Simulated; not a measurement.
Take a 12-atom supercell of Nb in the bcc (W type) structure (space group Im-3m, No. 229) at its relaxed geometry as the base.

```yaml
crystal:
  lattice:
    - [-3.30962, 3.30962, 3.30962]
    - [3.30962, -3.30962, 3.30962]
    - [4.96443, 4.96443, -1.65481]
  atoms:
    - { symbol: Nb, position: [0.00000, 0.00000, 0.00000] }
    - { symbol: Nb, position: [0.00000, 0.50000, 0.00000] }
    - { symbol: Nb, position: [0.50000, 0.00000, 0.00000] }
    - { symbol: Nb, position: [0.50000, 0.50000, 0.00000] }
    - { symbol: Nb, position: [0.33333, 0.33333, 0.33333] }
    - { symbol: Nb, position: [0.16667, 0.16667, 0.66667] }
    - { symbol: Nb, position: [0.33333, 0.83333, 0.33333] }
    - { symbol: Nb, position: [0.16667, 0.66667, 0.66667] }
    - { symbol: Nb, position: [0.83333, 0.33333, 0.33333] }
    - { symbol: Nb, position: [0.66667, 0.16667, 0.66667] }
    - { symbol: Nb, position: [0.83333, 0.83333, 0.33333] }
    - { symbol: Nb, position: [0.66667, 0.66667, 0.66667] }
```

Level of theory: PBE (PAW, scalar-relativistic without spin-orbit coupling).

Base values:

The pressure comes out as 0.2 GPa and the mean distance from the defect site to its nearest host atoms comes out as 2.87 Å.

Now apply this change: a neutral Ta on a Nb site (arrangement B), atoms relaxed at fixed cell, starting from a slightly rattled geometry.

Tabulated Pauling electronegativity and covalent radius: Nb 1.60, 1.64 Å; Ta 1.50, 1.70 Å.

Problem. What happens to the largest displacement of a host atom from its site in the perfect cell?

Solution. The largest displacement of a host atom from its site in the perfect cell comes out as 0.02 Å.

Problem. Predict the new pressure.

Solution. The pressure rises by 0.2 GPa, from 0.2 GPa to 0.4 GPa.

Problem. What does the calculation give for the mean distance from the defect site to its nearest host atoms after the change?

Solution. The mean distance from the defect site to its nearest host atoms is still 2.87 Å.

The cell is small, so the values are those of an ordered compound at a high defect concentration; dilute-limit values will differ. The final runs are not spin-polarised. The defect cell is not spin-polarised.
